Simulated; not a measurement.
Start of a relaxation of ceria (1 1 1) on zinc-blende GaP (1 1 1) (film strained to the substrate, faces as cut), prepared with a machine-learned potential:

```
CELL_PARAMETERS angstrom
      3.89423     0.00000     0.00781
     -1.94711     3.37250     0.02574
      1.84372     0.54141    30.06884
ATOMIC_POSITIONS crystal
  Ga 0.74946 0.19472 0.11181
  Ga 0.05458 0.82431 0.21658
  Ga 0.32867 0.46277 0.32264
  Ga 0.58692 0.11178 0.42764
  Ga 0.66563 0.68848 0.53404
  P  0.80049 0.16255 0.02388
  P  0.06994 0.85260 0.13767
  P  0.37187 0.48449 0.24318
  P  0.64537 0.12329 0.34919
  P  0.90265 0.77173 0.45371
  Ce 0.24623 0.04709 0.63262
  Ce 0.84826 0.35974 0.73566
  Ce 0.45173 0.66964 0.83892
  Ce 0.05959 0.97769 0.94145
  O  0.61021 0.72211 0.59699
  O  0.90144 0.37628 0.65415
  O  0.19968 0.03251 0.70666
  O  0.49953 0.68784 0.76001
  O  0.80042 0.34256 0.81294
  O  0.10192 0.99662 0.86628
  O  0.40497 0.64917 0.92052
  O  0.69667 0.31125 0.97842
```

The numbers are results of PBE (plane waves to 420 eV, PAW), not measurements. Spin–orbit coupling is left out; the runs are not spin-polarised; cerium has no Hubbard term. Its k-point mesh 7×7×1, Fermi–Dirac width 0.05 eV.

Held fixed: cell quantities a, b, gamma; free forces relaxed under 0.04 eV/Å.

Question: What does it relax into, and how much energy is released?

Answer: The energy falls by 0.965 eV, and the end has space group P1.

```
CELL_PARAMETERS angstrom
      3.89423     0.00010    -0.00163
     -1.94712     3.37235     0.04050
      1.77206     0.63622    29.46382
ATOMIC_POSITIONS crystal
  Ga 0.65852 0.26731 0.10407
  Ga 0.93681 0.89314 0.21271
  Ga 0.20471 0.52671 0.32069
  Ga 0.47983 0.17433 0.42859
  Ga 0.58803 0.47988 0.53342
  P  0.86057 0.13703 0.03124
  P  0.97978 0.92176 0.13162
  P  0.25425 0.55178 0.23956
  P  0.52200 0.18527 0.34752
  P  0.79675 0.83392 0.45739
  Ce 0.32176 0.03297 0.62916
  Ce 0.92599 0.33649 0.73456
  Ce 0.52889 0.63899 0.84037
  Ce 0.13284 0.94063 0.94635
  O  0.68319 0.72403 0.59496
  O  0.97556 0.36121 0.65271
  O  0.27626 0.01130 0.70628
  O  0.57667 0.66200 0.76105
  O  0.87770 0.31292 0.81494
  O  0.17809 0.96337 0.86992
  O  0.47719 0.61527 0.92470
  O  0.76080 0.27892 0.98315
```
